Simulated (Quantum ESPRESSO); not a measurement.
## Input and output of a self-consistent single point for LaMgAu (P-62m, 9 atoms in the cell) (Quantum ESPRESSO)

Computed with LDA (PZ), GBRV 1.5 ultrasoft (LDA) pseudopotentials (plane waves; Quantum ESPRESSO 7.5).

Input as run:

```fortran
&CONTROL
 calculation = 'scf'
 prefix = 'LaMgAu'
 outdir = './tmp/'
 pseudo_dir = './'
 tprnfor = .true.
 tstress = .true.
/
&SYSTEM
 ibrav = 0
 nat = 9
 ntyp = 3
 ecutwfc = 40
 ecutrho = 320
 occupations = 'smearing'
 smearing = 'cold'
 degauss = 0.0073499
/
&ELECTRONS
 conv_thr = 1e-10
 mixing_beta = 0.4
/
ATOMIC_SPECIES
La   138.9055  la_lda_v1.uspp.F.UPF
Mg    24.3050  mg_lda_v1.4.uspp.F.UPF
Au   196.9666  au_lda_v1.uspp.F.UPF
CELL_PARAMETERS {angstrom}
   7.705588601     0.000000000     0.000000000
  -3.852794300     6.673235479     0.000000000
   0.000000000     0.000000000     4.204495000
ATOMIC_POSITIONS {crystal}
La    0.584490000    0.000000000    0.000000000
La    0.415510000    0.415510000    0.000000000
La    0.000000000    0.584490000    0.000000000
Mg    0.239000000    0.000000000    0.500000000
Mg    0.761000000    0.761000000    0.500000000
Mg    0.000000000    0.239000000    0.500000000
Au    0.333333333    0.666666667    0.500000000
Au    0.666666667    0.333333333    0.500000000
Au    0.000000000    0.000000000    0.000000000
K_POINTS {automatic}
4 4 6  0 0 0
```

Log, with long lists cut:

```
     Message from routine setup:
     using ibrav=0 with symmetry is DISCOURAGED, use correct ibrav instead
     G-vector sticks info
     --------------------
     sticks:   dense  smooth     PW     G-vecs:    dense   smooth      PW
     Sum        4675    2347    673               141099    49873    7733

     bravais-lattice index     =            0
     lattice parameter (alat)  =      14.5615  a.u.
     unit-cell volume          =    1458.9913 (a.u.)^3
     number of atoms/cell      =            9
     number of atomic types    =            3
     number of electrons       =        96.00
     number of Kohn-Sham states=           58
     kinetic-energy cutoff     =      40.0000  Ry
     charge density cutoff     =     320.0000  Ry
     scf convergence threshold =      1.0E-10
     mixing beta               =       0.4000
     number of iterations used =            8  plain     mixing
     Exchange-correlation= SLA  PZ   NOGX NOGC
                           (   1   1   0   0   0   0   0)

     crystal axes: (cart. coord. in units of alat)
               a(1) = (   1.000000   0.000000   0.000000 )
               a(2) = (  -0.500000   0.866025   0.000000 )
               a(3) = (   0.000000   0.000000   0.545642 )

     reciprocal axes: (cart. coord. in units 2 pi/alat)
               b(1) = (  1.000000  0.577350 -0.000000 )
               b(2) = (  0.000000  1.154701  0.000000 )
               b(3) = (  0.000000 -0.000000  1.832703 )

     ./la_lda_v1.uspp.F.UPF
     Pseudo is Ultrasoft + core correction, Zval = 11.0
     Using radial grid of  995 points,  8 beta functions with:
     Q(r) pseudized with  8 coefficients,  rinner =    1.700   1.700   1.700
                                                       1.700   1.700   1.700
                                                       1.700

     ./mg_lda_v1.4.uspp.F.UPF
     Pseudo is Ultrasoft, Zval = 10.0
     Using radial grid of  821 points,  7 beta functions with:
     Q(r) pseudized with  8 coefficients,  rinner =    1.200   1.200   1.200
                                                       1.200   1.200

     ./au_lda_v1.uspp.F.UPF
     Pseudo is Ultrasoft + core correction, Zval = 11.0
     Using radial grid of  985 points,  7 beta functions with:
     Q(r) pseudized with  6 coefficients,  rinner =    1.900   1.900   1.900
                                                       1.900   1.900   1.900
                                                       1.900

     atomic species   valence    mass     pseudopotential
     La               11.00   138.90550     La( 1.00)
     Mg               10.00    24.30500     Mg( 1.00)
     Au               11.00   196.96660     Au( 1.00)

     12 Sym. Ops. (no inversion) found

   Cartesian axes

     site n.     atom                  positions (alat units)
         1        La     tau(   1) = (   0.5844900   0.0000000   0.0000000  )
         2        La     tau(   2) = (   0.2077550   0.3598422   0.0000000  )
         3        La     tau(   3) = (  -0.2922450   0.5061832   0.0000000  )
         4        Mg     tau(   4) = (   0.2390000   0.0000000   0.2728211  )
         5        Mg     tau(   5) = (   0.3805000   0.6590453   0.2728211  )
         6        Mg     tau(   6) = (  -0.1195000   0.2069801   0.2728211  )
         7        Au     tau(   7) = (  -0.0000000   0.5773503   0.2728211  )
         8        Au     tau(   8) = (   0.5000000   0.2886751   0.2728211  )
         9        Au     tau(   9) = (   0.0000000   0.0000000   0.0000000  )

     number of k points=    16  Marzari-Vanderbilt smearing, width (Ry)=  0.0073
                       cart. coord. in units 2pi/alat
        k(    1) = (   0.0000000   0.0000000   0.0000000), wk =   0.0208333
        k(    2) = (   0.0000000   0.0000000   0.3054504), wk =   0.0416667
        k(    3) = (   0.0000000   0.0000000   0.6109008), wk =   0.0416667
   [... 13 lines left out ...]

     Dense  grid:   141099 G-vectors     FFT dimensions: (  90,  90,  45)

     Smooth grid:    49873 G-vectors     FFT dimensions: (  60,  60,  32)

     Initial potential from superposition of free atoms

     starting charge      95.0132, renormalised to      96.0000

     negative rho (up, down):  2.540E-01 0.000E+00

     Self-consistent Calculation

     iteration #  1     ecut=    40.00 Ry     beta= 0.40
     Davidson diagonalization with overlap
     ethr =  1.00E-02,  avg # of iterations =  2.0

     negative rho (up, down):  1.957E-01 0.000E+00

     total energy              =   -1026.17313558 Ry
     estimated scf accuracy    <       2.17260028 Ry

     iteration #  2     ecut=    40.00 Ry     beta= 0.40
     Davidson diagonalization with overlap
     ethr =  2.26E-03,  avg # of iterations =  4.2

     negative rho (up, down):  1.993E-01 0.000E+00

     total energy              =   -1026.91099109 Ry
     estimated scf accuracy    <       0.90449924 Ry

     iteration #  3     ecut=    40.00 Ry     beta= 0.40
     Davidson diagonalization with overlap
     ethr =  9.42E-04,  avg # of iterations =  2.0

     negative rho (up, down):  2.026E-01 0.000E+00

     total energy              =   -1026.97594447 Ry
     estimated scf accuracy    <       0.08733184 Ry

   [... 11 blocks of this kind left out ...]

     iteration # 15     ecut=    40.00 Ry     beta= 0.40
     Davidson diagonalization with overlap
     ethr =  7.46E-12,  avg # of iterations =  4.1

     negative rho (up, down):  1.900E-01 0.000E+00

     total energy              =   -1027.01083621 Ry
     estimated scf accuracy    <          6.4E-10 Ry

     iteration # 16     ecut=    40.00 Ry     beta= 0.40
     Davidson diagonalization with overlap
     ethr =  6.63E-13,  avg # of iterations =  5.7

     negative rho (up, down):  1.900E-01 0.000E+00

     End of self-consistent calculation

          k = 0.0000 0.0000 0.0000 (  6237 PWs)   bands (ev):

   -63.6560 -63.6552 -63.6552 -31.1021 -31.1021 -31.0985 -31.0972 -31.0951
   -31.0940 -31.0940 -31.0872 -31.0872 -21.6816 -21.6328 -21.6328  -5.7504
    -5.4891  -5.4891  -5.2638  -5.2447  -5.2040  -5.2040  -5.1308  -5.1308
     4.1685   5.5512   5.7909   5.9594   5.9594   5.9636   5.9636   6.1683
     6.1903   6.1903   6.3137   6.3137   6.4217   6.4217   6.4597   6.4597
     6.5557   7.7762   9.1299   9.1299   9.5217   9.5217  11.3543  11.6739
    11.6739  11.8228  12.4222  12.5785  12.5786  12.6332  12.7044  12.8263
    12.8264  12.8954

          k = 0.0000 0.0000 0.3055 (  6280 PWs)   bands (ev):

   -63.6560 -63.6552 -63.6552 -31.1021 -31.1021 -31.0984 -31.0972 -31.0953
   -31.0941 -31.0941 -31.0872 -31.0872 -21.6763 -21.6289 -21.6289  -5.7199
    -5.4827  -5.4827  -5.3494  -5.2766  -5.2766  -5.2520  -5.1270  -5.1270
     4.5036   5.7628   5.9313   5.9313   5.9739   6.0417   6.0417   6.1712
     6.1712   6.2302   6.2302   6.2563   6.3789   6.3789   6.4821   6.4821
     6.6330   7.3274   9.3526   9.3526   9.8524   9.8524  10.9463  11.5098
    11.5098  11.7236  11.7410  12.4340  12.4340  12.5485  12.6294  12.6294
    12.7506  13.1361

   [... 14 blocks of this kind left out ...]

     the Fermi energy is    11.1592 ev

!    total energy              =   -1027.01083621 Ry
     estimated scf accuracy    <          1.3E-11 Ry
     smearing contrib. (-TS)   =      -0.00066106 Ry
     internal energy E=F+TS    =   -1027.01017515 Ry

     The total energy is F=E-TS. E is the sum of the following terms:
     one-electron contribution =    -314.98781649 Ry
     hartree contribution      =     206.46889727 Ry
     xc contribution           =    -382.17092033 Ry
     ewald contribution        =    -536.32033559 Ry

     convergence has been achieved in  16 iterations

     negative rho (up, down):  1.900E-01 0.000E+00

     Forces acting on atoms (cartesian axes, Ry/au):

     atom    1 type  1   force =     0.00123152   -0.00000000    0.00000000
     atom    2 type  1   force =    -0.00061576   -0.00106653    0.00000000
     atom    3 type  1   force =    -0.00061576    0.00106653    0.00000000
     atom    4 type  2   force =    -0.00229392    0.00000000    0.00000000
     atom    5 type  2   force =     0.00114696    0.00198659   -0.00000000
     atom    6 type  2   force =     0.00114696   -0.00198659    0.00000000
     atom    7 type  3   force =     0.00000000    0.00000000   -0.00000000
     atom    8 type  3   force =     0.00000000    0.00000000    0.00000000
     atom    9 type  3   force =     0.00000000    0.00000000    0.00000000

     Total force =     0.004510     Total SCF correction =     0.000006

     negative rho (up, down):  1.900E-01 0.000E+00
          total   stress  (Ry/bohr**3)                   (kbar)     P=      -11.95
  -0.00009023   0.00000000  -0.00000000          -13.27        0.00       -0.00
   0.00000000  -0.00009023   0.00000000            0.00      -13.27        0.00
   0.00000000   0.00000000  -0.00006331            0.00        0.00       -9.31

   JOB DONE.
```

The run converged in 16 iterations.

The starting cell comes from a database of published, mostly measured structures (it also holds non-ambient and calculated ones), without a prior relaxation at this level. Its lattice was rescaled by a random factor within 2.5 % of one.

Cost on one core of a shared machine: roughly 9 min.
